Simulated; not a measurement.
Adsorption energy and surface dipole of O on the 1x1 (0001) surface of hcp Ru, one in a 3x3 cell, started at the site 'hollow Ru-Ru-Ru over Ru at depth 2.1 Å', worked from the runs' numbers; total energies count from the potentials' own zero.

Computed with PBE (plane waves to 420 eV, PAW).

Set-up: 37 atoms, 6.3 Å thick at the start under the adsorbate (thin: gaps and levels are the slab's own); mesh 4x4x1; 0.1 eV smearing; dipole correction on; 18 atoms held, the rest relaxed; symmetry of the start imposed; no spin, no spin-orbit, no U, no dispersion correction. At the end it is bonded to 3 Ru. In PBE it is, or lies within 0.03 eV of, the lowest of the starts that converged.

| quantity | value |
|---|---|
| slab with the adsorbate | -212181.534 eV |
| clean slab, same cell and mesh | -211613.688 eV |
| reference, ½ O2(g) | -564.968 eV |
| area of the cell | 57.72 Å² |
| change of the step from the bottom to the top vacuum level | 0.111 eV |

**Question.** What is the adsorption energy against this reference?

**Answer.** E(slab + adsorbate) − E(slab) − E(reference) = -2.88 eV, so in this state the adsorbate is more stable than in the reference, at a coverage of 1.73 a nm².

**Question.** What dipole does adsorption add to the slab along the outward normal (Helmholtz relation, ε₀ = 0.005526 e/(V·Å))?

**Answer.** p = −ε₀·A·ΔV = -0.035 e·Å = -0.17 D; its negative end points to the vacuum, which raises the vacuum level.
